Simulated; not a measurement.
Consider BaTiO3 in the cubic perovskite structure (space group Pm-3m, No. 221; a = 4.0192 Å).

Calculations: PBE, PAW, 420 eV (no spin-orbit coupling).

For the base:

The gap between the host's bands comes out as 1.78 eV.

Modification: hole doping at 1.0×10^22 cm⁻³ (0.649 per cell), with a uniform compensating background at fixed cell and a 300 K Fermi–Dirac width.

Q: How does this affect the Fermi level from band edge?

A: The Fermi level relative to the doped band's edge (positive inside the band; to 0.05 eV) comes out as +0.25 eV.

Q: What happens to the gap between the host's bands?

A: The gap between the host's bands increases by 0.26 eV, from 1.78 eV to 2.04 eV.

Carriers are added with a uniform compensating background; total energy and stress of such cells depend on the potential's zero and are not compared; many-body gap narrowing is missing at this level. Stability against distortions to lower symmetry was not tested. All final runs are without spin polarisation. Many cubic perovskites are stable only at high temperature; tilts and polar distortions were not tested. This is not the structure that BaTiO3 has at room temperature and ambient pressure.
